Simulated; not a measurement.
For TaSi2 (P6₄22, No. 181), PBEsol (plane waves, PAW) gives:

* **lattice constant a**: 4.763 Å
* **lattice parameter c**: 6.554 Å
* **cohesive energy**: 6.86 eV/atom (against free atoms, Ta with five unpaired electrons; the real atom's ground state has three)

**Question.** What does r²SCAN (plane waves, PAW) give for the same quantities?

**Answer.** 
- lattice constant a: 4.781 Å (goes up by 0.4 %)
- lattice parameter c: 6.558 Å (increases by 0.1 %)
- cohesive energy: 6.22 eV/atom (decreases by 0.64 eV/atom; here the free Ta atom has three unpaired electrons, against five under PBEsol, so the two values refer to different atomic states and their difference isn't the functional's effect on the crystal alone)

Changes are worked out from the printed values.

Unless a cell is named, each level is at its own relaxed cell (PBEsol 14.31, r²SCAN 14.42 Å³/atom).

Levels without +SOC leave out spin–orbit coupling, which shifts energies and cells of such heavy elements.

The program's density-functional and Hartree–Fock values are scalar-relativistic unless marked +SOC, with PAW data made under PBE.

The program is a code for electronic structure.
